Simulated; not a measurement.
Unnamed-code run on V3Sn (Pm-3n, 8 atoms in the cell): self-consistent single point

Method of the run: LDA (PW92), PAW files made with PBE (plane waves; the unnamed code).

The input file:

Unnamed-code input:
```yaml
# V3Sn
crystal:
  lattice:
    - [4.816607, 0.000000, 0.000000]
    - [0.000000, 4.816607, 0.000000]
    - [0.000000, 0.000000, 4.816607]
  atoms:
    - { symbol: V, position_ang: [2.408304, 1.204152, 0.000000] }
    - { symbol: V, position_ang: [2.408304, 3.612455, 0.000000] }
    - { symbol: V, position_ang: [1.204152, 0.000000, 2.408304] }
    - { symbol: V, position_ang: [3.612455, 0.000000, 2.408304] }
    - { symbol: V, position_ang: [0.000000, 2.408304, 1.204152] }
    - { symbol: V, position_ang: [0.000000, 2.408304, 3.612455] }
    - { symbol: Sn, position_ang: [2.408304, 2.408304, 2.408304] }
    - { symbol: Sn, position_ang: [0.000000, 0.000000, 0.000000] }
basis:
  ecutwfc: 420.0
kpoints:
  mp_grid: { grid: [5, 5, 5] }
hamiltonian:
  xc: lda
  pseudopotentials: { paw: { folder: ./paw }, kind: paw }
scf:
  occupations: { method: fermi_dirac, width: 0.1 }
output:
  forces: true
  eigenvalues: true
  stress: true
```

Log, with long lists cut:

```
WARN the atoms were moved onto the symmetric positions of the space group found under crystal.symmetry.tolerance 1.0e-5 (fractional …
WARN dft: RAYON_NUM_THREADS=1 ignored (pool sized by the plan → 1); use --threads N
Pseudopotentials: kind: paw
Pseudopotential: V, paw, valence charge 13
Pseudopotential: Sn, paw, valence charge 14
Crystal: 8 atoms, lattice volume = 111.744 Å³
Basis set: ecut = 420 eV, 2109 PW (Γ)
Bands: 64, of which v1, the nominal top of the filled ones, is band 53 counted from 1 (52 counted from 0)
Symmetry: 48 space group operations
Space group: Pm-3n (ITA 223), of the structure as read, at distance tolerance 4.8e-5 Å
k-points: 10 of 125
PAW frozen core: V, regenerated for the run's functional, and the local potential with it
PAW frozen core: Sn, regenerated for the run's functional, and the local potential with it
Initial density: superposition of atomic densities (chi_scale 0.1, normalization cell, long waves kept (reshape's long-wave potential 0.00 eV rms))
Initial wavefunctions: pseudopotential atomic-orbital guess
Eigensolver: davidson
Functional: x = slater, c = lda
SCF iter   1: F=—  HF=-28925.212680 eV  |F-HF|=—  |Δ(HF+E_count)|=         —  Δρ=5.96e-2  dr2=5.44e0  ethr=3.10e-3  ⟨swp⟩=5.7  Hψ=2166  notcnv=0
all-band conjugate gradients solve this SCF's bands
preconditioner: auto → Kerker (q_TF=auto, 2.704 Å⁻¹)
SCF iter   2: F=—  HF=-28923.685078 eV  |F-HF|=—  |Δ(HF+E_count)|=    1.53e0  Δρ=3.26e-2  dr2=2.01e0  ethr=3.10e-3  ⟨swp⟩=2.0  Hψ=1140  notcnv=0
SCF iter   3: F=—  HF=-28923.019525 eV  |F-HF|=—  |Δ(HF+E_count)|=   6.66e-1  Δρ=9.65e-3  dr2=2.03e-1  ethr=1.90e-3  ⟨swp⟩=2.2  Hψ=969  notcnv=0
SCF iter   4: F=—  HF=-28922.929073 eV  |F-HF|=—  |Δ(HF+E_count)|=   9.05e-2  Δρ=1.84e-3  dr2=5.99e-3  ethr=1.91e-4  ⟨swp⟩=2.0  Hψ=1116  notcnv=0
SCF iter   5: F=—  HF=-28922.927928 eV  |F-HF|=—  |Δ(HF+E_count)|=   1.15e-3  Δρ=1.23e-3  dr2=1.18e-3  ethr=5.65e-6  ⟨swp⟩=2.7  Hψ=1302  notcnv=0
SCF iter   6: F=—  HF=-28922.927633 eV  |F-HF|=—  |Δ(HF+E_count)|=   2.95e-4  Δρ=1.45e-4  dr2=2.58e-5  ethr=1.11e-6  ⟨swp⟩=2.9  Hψ=1231  notcnv=0
SCF iter   7: F=—  HF=-28922.927630 eV  |F-HF|=—  |Δ(HF+E_count)|=   3.71e-6  Δρ=4.86e-5  dr2=1.84e-6  ethr=2.43e-8  ⟨swp⟩=2.0  Hψ=1178  notcnv=0
SCF iter   8: F=—  HF=-28922.927630 eV  |F-HF|=—  |Δ(HF+E_count)|=   3.12e-7  Δρ=1.51e-5  dr2=2.40e-7  ethr=1.73e-9  ⟨swp⟩=2.0  Hψ=838  notcnv=0
SCF iter   9: F=-28922.927630 eV  HF=-28922.927630 eV  |F-HF|=1.27e-9  |Δ(HF+E_count)|=   6.76e-8  Δρ=2.30e-6  dr2=3.52e-9  ethr=9.43e-11  ⟨swp⟩=6.8  Hψ=2343  notcnv=0
SCF 1 converged in 9 iterations: F = -28922.927630 eV  dr2 = 3.52e-9
SCF converged after 9 iterations
Free energy (F): -28922.927630 eV
Harris-Foulkes:  -28922.927630 eV  (|F-HF|=1.27e-9)
Internal energy: -28922.568351 eV  (E = F + TS)
E sigma→0 (E₀):  -28922.747991 eV
Entropy (-TS):   -0.359279 eV (-44.910 meV/atom)
Fermi energy:    17.452703 eV
--- Per-component energies (eV) ---
  E_band       = -761.008174
  E_kinetic    = 2135.742187
  E_local      = -7129.035248  (includes V_loc(G=0)·N_el)
  E_nonlocal   = 824.867363
  E_hartree    = 3197.787831
  E_xc         = -945.077488
  E_vxc        = -1046.528657  (∫ρ·V_xc dr)
  E_paw        = -14903.287623  (= ΣΔE_a)
  E_vpaw       = -1941.640996  (= ΣTr[D̂ρ^β])
  E_aug_tail   = 0.007382  (compensation charges beyond the density's cutoff)
  E_ewald      = -12106.499438
  E_core_change = 2.926683  (= ΣΔE_core)
  E_smearing   = -0.359279  (= −TS)
  E_closure    = -0.000000  (closes the sum)
  Σ components = -28922.927630   (vs F -28922.927630, Δ=0.00e0)
--- Forces (eV/Å), atoms counted from 1 ---
  atom   1  V     -0.00000000     0.00000000     0.00000000
   [... zero for the other atoms too ...]
  max |Σ_I F_I| component: 5.78e-18 eV/Å
--- Stress (GPa, compression-positive) ---
        4.514259       0.000000       0.000000
       -0.000000       4.514259       0.000000
        0.000000       0.000000       4.514259
  P = ⅓ Tr σ = 4.5143 GPa (45.143 kbar)
  The stress holds the Pulay correction. Without it, at fixed plane waves, as pw.x and ABINIT print it: P = 4.4122 GPa
--- Band table (eV; the first three rows and the last of 10) ---
  k-point 0: bands = ["-45.7168", "-45.6561", "-45.6561", "-45.4804", "-45.4804", "-45.4804", "-20.4455", "-20.4455", "-20.3436", "-19.9817", "-19.9817", "-19.9817", "-19.7431", "-19.7431", "-19.7431", "-19.7298", "-19.7298", "-19.7298", "-19.6677", [...]
  k-point 1: bands = ["-45.7076", "-45.6604", "-45.6430", "-45.4990", "-45.4805", "-45.4805", "-20.4414", "-20.4085", "-20.2837", "-19.9790", "-19.9790", "-19.9546", "-19.7692", "-19.7692", "-19.7529", "-19.7359", "-19.6985", "-19.6985", "-19.6750", [...]
  k-point 2: bands = ["-45.6892", "-45.6723", "-45.6027", "-45.5466", "-45.4805", "-45.4805", "-20.4297", "-20.4134", "-20.0149", "-19.9752", "-19.9752", "-19.8884", "-19.8136", "-19.7822", "-19.7822", "-19.7171", "-19.6938", "-19.6935", "-19.6935", [...]
  k-point 9: bands = ["-45.6176", "-45.6058", "-45.6058", "-45.5506", "-45.5506", "-45.5446", "-20.0471", "-20.0471", "-20.0334", "-19.9296", "-19.9292", "-19.8467", "-19.8467", "-19.7751", "-19.7700", "-19.7421", "-19.7421", "-19.7062", "-19.7062", [...]
```

The run converged in 9 iterations.

The starting cell comes from a database of computed structures (which also holds hypothetical and non-ambient phases and stackings), without a prior relaxation at this level. Its lattice was rescaled by a random factor within 2.5 % of one. Spin polarisation is off. With a pressure of about 5 GPa the cell is away from its equilibrium volume at this level. The unnamed code's pressure includes its estimate of the finite-basis (Pulay) stress.
